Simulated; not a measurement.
```xyz
8
Lattice="3.7406 0.0000 0.0000 -1.8703 3.2395 0.0000 0.0000 0.0000 24.4219" Properties=species:S:1:pos:R:3 pbc="T T T"
La     0.0000     0.0000     0.0109
La     0.0000     2.1596     3.0652
La     0.0000     4.3193     6.0898
La     0.0000     0.0000     9.1606
La     0.0000     2.1596    12.2086
La     0.0000     4.3193    15.2794
La     0.0000     0.0000    18.3040
La     0.0000     2.1596    21.3583
```

The numbers are results of PBE (plane waves to 420 eV, PAW), not measurements. Scalar-relativistic, without spin–orbit coupling. Its k-point mesh 27×27×6, Fermi–Dirac width 0.1 eV.

Q: This stack holds a planar fault. Which, and at what energy?

A: 1 × intrinsic fault in 3C of La (in a parent form that need not be the stable one), layers hcccccch; about 25 mJ/m² each.
